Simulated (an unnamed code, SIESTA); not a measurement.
## One structure in several programs: LaH3 (I4/mmm, 4 atoms in the cell)

Band-structure calculation.

```yaml
crystal:
  lattice:
    - [-1.89546, 1.89546, 3.08581]
    - [1.89546, -1.89546, 3.08581]
    - [1.89546, 1.89546, -3.08581]
  atoms:
    - { symbol: La, position: [0.00000, 0.00000, 0.00000] }
    - { symbol: H, position: [0.75000, 0.25000, 0.50000] }
    - { symbol: H, position: [0.25000, 0.75000, 0.50000] }
    - { symbol: H, position: [0.50000, 0.50000, 0.00000] }
```

Shared settings, as the unnamed code writes them: kpoints.mp_grid.grid = 6 6 6; scf.occupations.method = fermi_dirac; scf.occupations.width = 0.05 eV. Potentials and cutoffs stand in the table.

```json
[
 {"code": "unnamed code", "model": "PBEsol, PAW files made with PBE", "gap on the 6 6 6 mesh (eV)": "0.32", "smallest direct gap (eV)": "0.38", "cutoff": "420 eV"},
 {"code": "SIESTA", "model": "GGA PBEsol, numerical atomic orbitals DZP, PseudoDojo PBEsol standard norm-conserving potentials (rewritten from UPF to PSML)", "gap on the 6 6 6 mesh (eV)": "0.13", "smallest direct gap (eV)": "0.16", "cutoff": "grid 300 Ry"}
]
```

The spread over the programs that give each value: smallest direct gap within 0.22 eV.

SIESTA uses small atom-centred bases, whose incompleteness enters pressures, forces and empty levels differently from a plane-wave cutoff.

The starting cell comes from a database of computed structures (which also holds hypothetical and non-ambient phases and stackings), without a prior relaxation at this level. Its lattice was rescaled by a random factor within 2.5 % of one.

Left out of this page: Quantum ESPRESSO and ABINIT (failed or unconverged); CP2K, Elk and FLEUR (not drawn, or without a comparable value).

Keys are those of the unnamed code.
